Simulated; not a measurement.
The reference is Ba2TiO4 (space group P4/mmm, No. 123; a cell from a computed database, its experimental status unchecked).

```
Ba2TiO4
1.0
    3.92774     0.00000     0.00000
    0.00000     3.92774     0.00000
    0.00000     0.00000     8.54406
Ba Ti O
2 1 4
Direct
  0.00000   0.00000   0.72970
  0.00000   0.00000   0.27030
  0.50000   0.50000   0.50000
  0.00000   0.50000   0.50000
  0.50000   0.00000   0.50000
  0.50000   0.50000   0.73005
  0.50000   0.50000   0.26995
```

Calculations: r2SCAN+rVV10/PAW, spin-orbit coupling left out.

Base values:

| Property | Value |
|---|---|
| Gap character | indirect, k = (0, 1/4, 0) in the run's primitive reciprocal basis → Γ |
| Band gap | 2.36 eV |
| Smallest direct gap | 2.43 eV |
| Volume per atom | 18.83 Å³ |

It is then changed as follows: a hydrostatic pressure of 1.5 GPa.

How does this affect the gap character, band gap, smallest direct gap and volume per atom?

The gap character is still indirect, k = (0, 1/4, 0) in the run's primitive reciprocal basis → Γ; the band gap shrinks by 0.04 eV (2.36 eV → 2.32 eV); the smallest direct gap increases by 0.01 eV, from 2.43 eV to 2.44 eV; the volume per atom shrinks by 1.63 Å³, from 18.83 Å³ to 17.20 Å³.

Load acts through the strain it causes; cell and atoms are relaxed under it. No phonon test of stability was made. The final runs are not spin-polarised.
